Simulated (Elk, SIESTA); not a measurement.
A SIESTA input for a self-consistent single point of C (P-1, 2 atoms in the cell) (DFT, GGA PBE, numerical atomic orbitals TZP, PseudoDojo PBE standard norm-conserving potentials (rewritten from UPF to PSML)):

```
# files in the folder: C.psml (PseudoDojo PBE standard)
SystemName  C
SystemLabel siesta

NumberOfAtoms                2
NumberOfSpecies              1
%block ChemicalSpeciesLabel
  1 6 C
%endblock ChemicalSpeciesLabel
LatticeConstant              1.0 Bohr
%block LatticeVectors
     4.122688874    0.000000000    0.000000000
    -2.061343492    3.570352164    0.000000000
     0.000000000    0.000000000    6.693570560
%endblock LatticeVectors
AtomicCoordinatesFormat      Ang
%block AtomicCoordinatesAndAtomicSpecies
    -0.062114041    1.218888946    0.888808305  1
     1.152931041    0.670460054    2.653276695  1
%endblock AtomicCoordinatesAndAtomicSpecies

XC.functional                GGA
XC.authors                   PBE
PAO.BasisSize                TZP
PAO.EnergyShift              0.01 Ry
MeshCutoff                   300 Ry
%block kgrid.MonkhorstPack
   14   0   0  0.0
    0  14   0  0.0
    0   0   8  0.0
%endblock kgrid.MonkhorstPack
OccupationFunction           MP
OccupationMPOrder            0
ElectronicTemperature        580.23 K

MaxSCFIterations             150
SCF.Mixer.Method             Broyden
SCF.Mixer.Weight             0.1
SCF.Mixer.History            6
SCF.DM.Tolerance             1.0E-05
Diag.ParallelOverK           true
WriteForces                  true
```

**Question.** Give the Elk input for the same structure, mesh, smearing and functional.

**Answer.** One input that does it (others would too):

```
tasks
  0

xctype
  20

rgkmax
  7.5

gmaxvr
  14.0

nxlo
  2

lorbcnd
  .true.

lmaxi
  3

stype
  0

swidth
  0.00183747

maxscl
  100

scale
  1.889726125

avec
    2.1816326537   -0.0000001697    0.0000000000
   -1.0908161799    1.8893493847    0.0000000000
    0.0000000000    0.0000000000    3.5420850000

atoms
  1
  'C.in'
  2
  0.2940970000  0.6451370000  0.2509280000    0.0 0.0 0.0
  0.7059030000  0.3548630000  0.7490720000    0.0 0.0 0.0

ngridk
  14 14 8
```

Basis, cutoffs, solver keys and any potentials are the target program's own. This input uses DFT, PBE, all-electron FP-LAPW, Elk's shipped species files, APW+lo basis with extra local orbitals.

The starting cell was generated: these elements placed on a structure prototype, without a prior relaxation; it need not be a known phase or ordering of this composition. Its atoms were displaced at random from the sites of space group no. 194.
